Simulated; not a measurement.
Ge, response to strain and stress

The parent structure is Ge in the diamond structure (space group Fd-3m, No. 227; a = 5.7001 Å). Axes: x, y, z lie along the cube axes.

Atoms relax in every strained cell; under biaxial strain the out-of-plane vector relaxes, under stress the whole cell.

Level of theory: DFT with PBE-D3(BJ), PAW potentials and a 420 eV plane-wave cutoff, no SOC.

Notes on the quantities. energy relative to the base: free energy F.

```tsv
change	energy relative to the base	pressure	space group	shortest interatomic distance
base	0 meV/atom	0.0 GPa	Fd-3m (No. 227)	2.468 Å
biaxial strain +2.41 %, plane normal [110]	+11 meV/atom	-2.1 GPa	Imma (No. 74)	2.488 Å
isotropic strain −0.89 %	+3.3 meV/atom	1.8 GPa	Fd-3m (No. 227)	2.446 Å
5 GPa uniaxial compression along x	+25 meV/atom	–	I4_1/amd (No. 141)	2.451 Å
tensor shear ε_yz = −2.55 %	+10 meV/atom	0.1 GPa	Imma (No. 74)	2.452 Å
tensor shear ε_yz = −1.12 %	+2.0 meV/atom	0.0 GPa	Imma (No. 74)	2.460 Å
```

A biaxial case was relaxed in a doubled cell and then solved in the primitive one. Ge is a semiconductor, though PBE all but closes its gap; the k-mesh is 10 × 10 × 10. Only the symmetry that the load breaks is released, and stability is untested. The base started in C2/m and relaxed to Fd-3m at this level.
